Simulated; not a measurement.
**Band edges of LaAlO3 (Pm-3m) under uniaxial stress along [111]**

Cell and atoms are relaxed with PBEsol to each stress (compression positive); bands and masses by PBEsol with spin-orbit coupling, rigid bands (plane waves, PAW). Strains are changes of length against the unloaded cell.

```yaml
crystal:
  lattice:
    - [3.77163, 0.00000, 0.00000]
    - [0.00000, 3.77163, 0.00000]
    - [0.00000, 0.00000, 3.77163]
  atoms:
    - { symbol: La, position: [0.50000, 0.50000, 0.50000] }
    - { symbol: Al, position: [0.00000, 0.00000, 0.00000] }
    - { symbol: O, position: [0.00000, 0.50000, 0.00000] }
    - { symbol: O, position: [0.50000, 0.00000, 0.00000] }
    - { symbol: O, position: [0.00000, 0.00000, 0.50000] }
```

```csv
stress (GPa),strain [111] (%),strain [1−10] (%),gap (eV),mean mₑ*
-2.00,0.53,-0.10,3.423,0.57
-1.00,0.26,-0.05,3.433,0.57
0,0,0,3.439,0.57
1.00,-0.26,0.05,3.436,0.57
2.00,-0.52,0.10,3.433,0.57
```

[111] is the direction of the load; [11−2] strains as [1−10]. Masses are conductivity masses at 300 K in electron masses, harmonic means over x, y and z.

Task: From the two loads next to zero, find the Young modulus and the ratio of transverse to axial strain.

Result: Between -1.00 and 1.00 GPa the strain along [111] changes by -0.52 % and that along [1−10] by 0.10 %. The modulus is 2.00/0.0052 = 380 GPa and the ratio of the strains 0.19 (PBEsol, atoms relaxed).

Task: How fast does the gap move on either side of zero load?

Result: Under tension, (3.423 − 3.439) eV over -2.00 GPa = 8 meV/GPa, or about -3.0 eV per unit strain; under compression, (3.433 − 3.439) eV over 2.00 GPa = -3 meV/GPa, or about 1.2 eV per unit strain. The two slopes part by 11 meV/GPa; gaps are resolved to about 0.01 eV, which allows 10 meV/GPa, so they differ.

Masses are those of dilute carriers in rigid bands with one relaxation time, without polarons. Third decimals of gaps are kept for the arithmetic. Every relaxation keeps the starting phase (space group R-3m under this load), so a transition, a distortion that breaks the symmetry or fracture can't show.

LaAlO3 (Pm-3m): a high-temperature phase held by its symmetry.
